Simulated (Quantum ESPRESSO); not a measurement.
Input and output of a self-consistent single point for GeO2 (P4_2/mnm, 6 atoms in the cell) (Quantum ESPRESSO)

Computed with PBE, GBRV 1.5 ultrasoft (PBE) pseudopotentials (plane waves; Quantum ESPRESSO 7.5).

Input as run:

```fortran
&CONTROL
  calculation = 'scf'
  prefix = 'pwscf'
  outdir = './tmp'
  pseudo_dir = './'
  tprnfor = .true.
  tstress = .true.
/
&SYSTEM
  ibrav = 0
  nat = 6
  ntyp = 2
  ecutwfc = 50
  ecutrho = 250
  occupations = 'smearing'
  smearing = 'fd'
  degauss = 0.0036749
/
&ELECTRONS
  conv_thr = 1e-10
/
ATOMIC_SPECIES
Ge    72.6300  ge_pbe_v1.4.uspp.F.UPF
O     15.9990  o_pbe_v1.2.uspp.F.UPF
ATOMIC_POSITIONS {crystal}
Ge    0.5000000000    0.5000000000    0.5000000000
Ge    0.0000000000    0.0000000000    0.0000000000
O     0.6942300000    0.6942300000    0.0000000000
O     0.3057700000    0.3057700000    0.0000000000
O     0.8057700000    0.1942300000    0.5000000000
O     0.1942300000    0.8057700000    0.5000000000
K_POINTS {automatic}
7 7 10  0 0 0
CELL_PARAMETERS {angstrom}
   4.3894750000     0.0000000000     0.0000000000
   0.0000000000     4.3894750000     0.0000000000
   0.0000000000     0.0000000000     2.8615520000
```

Output (repeated stretches shortened):

```
     Message from routine setup:
     using ibrav=0 with symmetry is DISCOURAGED, use correct ibrav instead
     G-vector sticks info
     --------------------
     sticks:   dense  smooth     PW     G-vecs:    dense   smooth      PW
     Sum        1361    1093    341                24851    17765    3001

     bravais-lattice index     =            0
     lattice parameter (alat)  =       8.2949  a.u.
     unit-cell volume          =     372.0689 (a.u.)^3
     number of atoms/cell      =            6
     number of atomic types    =            2
     number of electrons       =        52.00
     number of Kohn-Sham states=           31
     kinetic-energy cutoff     =      50.0000  Ry
     charge density cutoff     =     250.0000  Ry
     scf convergence threshold =      1.0E-10
     mixing beta               =       0.7000
     number of iterations used =            8  plain     mixing
     Exchange-correlation= SLA  PW   PBE  PBE
                           (   1   4   3   4   0   0   0)

     crystal axes: (cart. coord. in units of alat)
               a(1) = (   1.000000   0.000000   0.000000 )
               a(2) = (   0.000000   1.000000   0.000000 )
               a(3) = (   0.000000   0.000000   0.651912 )

     reciprocal axes: (cart. coord. in units 2 pi/alat)
               b(1) = (  1.000000  0.000000  0.000000 )
               b(2) = (  0.000000  1.000000  0.000000 )
               b(3) = (  0.000000  0.000000  1.533949 )

     ./ge_pbe_v1.4.uspp.F.UPF
     Pseudo is Ultrasoft + core correction, Zval = 14.0
     Using radial grid of  873 points,  6 beta functions with:
     Q(r) pseudized with  8 coefficients,  rinner =    1.400   1.400   1.400
                                                       1.400   1.400

     ./o_pbe_v1.2.uspp.F.UPF
     Pseudo is Ultrasoft + core correction, Zval =  6.0
     Using radial grid of  737 points,  5 beta functions with:
     Q(r) pseudized with  8 coefficients,  rinner =    0.900   0.900   0.900
                                                       0.900   0.900

     atomic species   valence    mass     pseudopotential
     Ge               14.00    72.63000     Ge( 1.00)
     O                 6.00    15.99900     O ( 1.00)

     16 Sym. Ops., with inversion, found ( 8 have fractional translation)

   Cartesian axes

     site n.     atom                  positions (alat units)
         1        Ge     tau(   1) = (   0.5000000   0.5000000   0.3259561  )
         2        Ge     tau(   2) = (   0.0000000   0.0000000   0.0000000  )
         3        O      tau(   3) = (   0.6942300   0.6942300   0.0000000  )
         4        O      tau(   4) = (   0.3057700   0.3057700   0.0000000  )
         5        O      tau(   5) = (   0.8057700   0.1942300   0.3259561  )
         6        O      tau(   6) = (   0.1942300   0.8057700   0.3259561  )

     number of k points=    60  Fermi-Dirac smearing, width (Ry)=  0.0037
                       cart. coord. in units 2pi/alat
        k(    1) = (   0.0000000   0.0000000   0.0000000), wk =   0.0040816
        k(    2) = (   0.0000000   0.0000000   0.1533949), wk =   0.0081633
        k(    3) = (   0.0000000   0.0000000   0.3067898), wk =   0.0081633
   [... 57 lines left out ...]

     Dense  grid:    24851 G-vectors     FFT dimensions: (  48,  48,  30)

     Smooth grid:    17765 G-vectors     FFT dimensions: (  40,  40,  30)

     Initial potential from superposition of free atoms

     starting charge      51.9982, renormalised to      52.0000

     Self-consistent Calculation

     iteration #  1     ecut=    50.00 Ry     beta= 0.70
     Davidson diagonalization with overlap
     ethr =  1.00E-02,  avg # of iterations =  2.0

     total energy              =    -556.03254116 Ry
     estimated scf accuracy    <       1.32340088 Ry

     iteration #  2     ecut=    50.00 Ry     beta= 0.70
     Davidson diagonalization with overlap
     ethr =  2.55E-03,  avg # of iterations =  3.2

     total energy              =    -556.42846137 Ry
     estimated scf accuracy    <       0.96579337 Ry

     iteration #  3     ecut=    50.00 Ry     beta= 0.70
     Davidson diagonalization with overlap
     ethr =  1.86E-03,  avg # of iterations =  2.0

     total energy              =    -556.60600322 Ry
     estimated scf accuracy    <       0.00490114 Ry

   [... 5 blocks of this kind left out ...]

     iteration #  9     ecut=    50.00 Ry     beta= 0.70
     Davidson diagonalization with overlap
     ethr =  1.41E-12,  avg # of iterations =  4.8

     total energy              =    -556.60822708 Ry
     estimated scf accuracy    <          5.0E-10 Ry

     iteration # 10     ecut=    50.00 Ry     beta= 0.70
     Davidson diagonalization with overlap
     ethr =  9.61E-13,  avg # of iterations =  2.0

     End of self-consistent calculation

          k = 0.0000 0.0000 0.0000 (  2201 PWs)   bands (ev):

   -13.9660 -13.6965 -13.5509 -13.5509 -13.5314 -13.4565 -13.4509 -13.4081
   -13.4081 -13.4068 -10.6881  -7.6255  -7.6255  -6.6917   0.1650   4.9604
     4.9604   5.5365   5.8457   7.1669   8.0612   8.4759   8.4759   9.6649
     9.6649  10.4974  12.5006  16.4988  17.6374  17.6374  20.9027

          k = 0.0000 0.0000 0.1534 (  2212 PWs)   bands (ev):

   -13.9393 -13.6712 -13.5845 -13.5845 -13.5218 -13.4573 -13.4487 -13.4149
   -13.4149 -13.4068 -10.5836  -7.5187  -7.5187  -6.7149   0.1475   5.0757
     5.0757   5.3163   5.9522   6.8019   7.5434   7.9901   7.9901   9.6465
     9.6465  10.3915  13.1775  16.9113  18.1917  18.1917  20.1866

   [... 58 blocks of this kind left out ...]

     the Fermi energy is    11.4191 ev

!    total energy              =    -556.60822708 Ry
     estimated scf accuracy    <          6.8E-11 Ry
     smearing contrib. (-TS)   =      -0.00000000 Ry
     internal energy E=F+TS    =    -556.60822708 Ry

     The total energy is F=E-TS. E is the sum of the following terms:
     one-electron contribution =    -249.91709285 Ry
     hartree contribution      =     174.37439143 Ry
     xc contribution           =    -146.70520408 Ry
     ewald contribution        =    -334.36032157 Ry

     convergence has been achieved in  10 iterations

     Forces acting on atoms (cartesian axes, Ry/au):

     atom    1 type  1   force =     0.00000000    0.00000000   -0.00000000
     atom    2 type  1   force =     0.00000000    0.00000000    0.00000000
     atom    3 type  2   force =     0.00332809    0.00332809    0.00000000
     atom    4 type  2   force =    -0.00332809   -0.00332809    0.00000000
     atom    5 type  2   force =    -0.00332809    0.00332809    0.00000000
     atom    6 type  2   force =     0.00332809   -0.00332809    0.00000000

     Total force =     0.009413     Total SCF correction =     0.000002

          total   stress  (Ry/bohr**3)                   (kbar)     P=      143.13
   0.00091243   0.00000000   0.00000000          134.22        0.00        0.00
   0.00000000   0.00091243   0.00000000            0.00      134.22        0.00
   0.00000000   0.00000000   0.00109401            0.00        0.00      160.93

   JOB DONE.
```

The run converged in 10 iterations.

The starting cell comes from a database of computed structures (which also holds hypothetical and non-ambient phases and stackings), without a prior relaxation at this level. Its lattice was rescaled by a random factor within 2.5 % of one. With a pressure of about 14 GPa the cell is away from its equilibrium volume at this level.

Cost on one core of a shared machine: roughly 40 s.
